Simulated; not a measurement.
Some atoms of an NVE trajectory of MoSi2 (C11b type), cell Si36Mo18, with the crystal as the starting point [in the run: it stayed crystalline; mean temperature 302 K (target 300 K); density 6.16 g/cm³]; time step 2.0 fs, velocity Verlet. Level of theory: PBE (plane waves, PAW). On the run's last frame a denser k-mesh moved the forces by 0.044 eV/Å rms, the static pressure by 0.13 GPa and the free energy by 3 meV/atom, which is about how far such values are converged.

```tsv
atom	mass (u)	x y z (Å)	v (Å/fs)	F (eV/Å)
Si19	28.085	4.98566 1.61627 1.16376	0.004407 0.005152 -0.001944	-0.5352 0.3363 0.1746
Si22	28.085	4.95555 1.74030 6.47445	0.002772 0.001427 -0.000606	-0.0970 -0.8833 -0.0168
Mo23	95.950	3.33728 0.08936 -0.10645	-0.000082 -0.000039 -0.001193	-0.1454 -0.5083 -0.5211
Si43	28.085	8.18517 4.90476 1.17259	-0.002759 -0.000683 0.003404	-0.0399 0.1291 0.0962
```

**Question.** Give their positions one step later.

**Answer.** x' = x + vΔt + FΔt²/(2m), with 1 eV/(Å·u) = 0.0096485 Å/fs².
```csv
atom,x' y' z' (Å)
Si19,4.99410 1.62680 1.16000
Si22,4.96103 1.74255 6.47322
Mo23,3.33709 0.08918 -0.10894
Si43,8.17963 4.90348 1.17946
```
